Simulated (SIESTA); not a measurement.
A user runs SIESTA on ZrIr₃ (Pm-3m, 4 atoms in the cell) and asks whether the run is sound. The aim is a self-consistent single point with DFT, GGA PBEsol, numerical atomic orbitals DZP, PseudoDojo PBEsol standard norm-conserving potentials (rewritten from UPF to PSML).

Cell that was meant: a = 3.9400 Å, b = 3.9400 Å, c = 3.9400 Å, α = 90.00°, β = 90.00°, γ = 90.00°.

Part of the input:

```
XC.authors                   PBEsol
PAO.BasisSize                DZP
PAO.EnergyShift              0.005 Ry
MeshCutoff                   400 eV
%block kgrid.MonkhorstPack
    8   0   0  0.0
    0   8   0  0.0
```

Output (repeated stretches shortened):

```
reinit: Reading from file input.fdf

reinit: System Name: ZrIr3
reinit: System Label: ZrIr3

   [... lines left out ...]
        0.000000    3.940000    0.000000
        0.000000    0.000000    3.940000

outcell: Cell vector modules (Ang)   :    3.940000    3.940000    3.940000
outcell: Cell angles (23,13,12) (deg):     90.0000     90.0000     90.0000
outcell: Cell volume (Ang**3)        :     61.1630
new_DM -- step:     1
Initializing Density Matrix...

Attempting to read DM from file... Failed...
DM filled with atomic data:

InitMesh: MESH = 16 x 16 x 16 = 4096
InitMesh: Mesh cutoff (required, used) =    29.399    45.577 Ry

stepf: Fermi-Dirac step function
        iscf     Eharris(eV)        E_KS(eV)     FreeEng(eV)     dDmax    Ef(eV) dHmax(eV)
   scf:    1   -10681.253620   -10731.632185   -10731.702285  1.414280 -2.558224 14.490117
   scf:    2   -10758.310127   -10753.407850   -10753.499230  0.671357 -3.847306  3.693057
   scf:    3   -10754.417698   -10753.938722   -10754.031089  0.127345 -4.026482  2.568207
   scf:    4   -10754.537708   -10754.320112   -10754.412694  0.219835 -4.334055  0.109891
   scf:    5   -10754.321967   -10754.321367   -10754.413961  0.006422 -4.344941  0.036903
   [... 4 lines left out ...]
   scf:   10   -10754.321218   -10754.321225   -10754.414644  0.000056 -4.347087  0.000290
   scf:   11   -10754.321224   -10754.321224   -10754.414644  0.000018 -4.347133  0.000230
   scf:   12   -10754.321224   -10754.321224   -10754.414644  0.000012 -4.347172  0.000184
   scf:   13   -10754.321224   -10754.321224   -10754.414644  0.000010 -4.347205  0.000148
SCF Convergence by DM+H criterion
max |DM_out - DM_in|         :     0.0000095889
max |H_out - H_in|      (eV) :     0.0001479459
SCF cycle converged after 13 iterations

Using DM_out to compute the final energy and forces

siesta: E_KS(eV) =           -10754.3212

siesta: E_KS - E_eggbox =    -10754.3212

siesta: Atomic forces (eV/Ang):
     1   -0.000000   -0.000000   -0.000000
     2   -0.000000    0.000000   -0.000000
     3    0.000000   -0.000000   -0.000000
     4   -0.000000   -0.000000    0.000000
   Tot   -0.000000   -0.000000    0.000000
   Max    0.000000
   Res    0.000000    sqrt( Sum f_i^2 / 3N )
   Max    0.000000    constrained

Stress tensor Voigt[x,y,z,yz,xz,xy] (kbar):       27.84       27.84       27.84        0.00        0.00       -0.00
   [... lines left out ...]
siesta: FreeEng =    -10754.414644
   [... lines left out ...]
siesta:    -0.000000    0.017378    0.000000
siesta:     0.000000    0.000000    0.017377

siesta: Cell volume =         61.162984 Ang**3

siesta: Pressure (static):
siesta:                Solid            Molecule  Units
siesta:          -0.00018926         -0.00018926  Ry/Bohr**3
siesta:          -0.01737751         -0.01737751  eV/Ang**3
siesta:         -27.84183373        -27.84183373  kBar
```

Q: Is this run sound? If not, what is wrong?

A: The run is not sound. The fault is an energy in the wrong unit. MeshCutoff is written as 400 eV where 400 Ry was meant. SIESTA takes the unit as written, so the log shows a required cutoff of only 29.399 Ry, and the real-space mesh is far too coarse. To fix it, keep the number and write Ry in place of eV. The run converged in 13 iterations without an error; against the sound input the free energy falls by 10.8 meV/atom and the pressure goes from -1.51 to -2.78 GPa.

An input that runs soundly differs in these lines (not the only fix; some lines may just follow from the change or write a value another way):
```diff
-MeshCutoff                   400 eV
+MeshCutoff                   400 Ry
```

With that input, the run converged in 13 iterations: free energy E − TS -10754.3713 eV; Fermi level (on the code's own zero) -4.36 eV; pressure -1.51 GPa (DFT, GGA PBEsol, numerical atomic orbitals DZP, PseudoDojo PBEsol standard norm-conserving potentials (rewritten from UPF to PSML)).

On the sound input: the starting cell comes from a database of published, mostly measured structures (it also holds non-ambient and calculated ones), without a prior relaxation at this level. Spin polarisation is off. Values carry the incompleteness of an atom-centred basis.
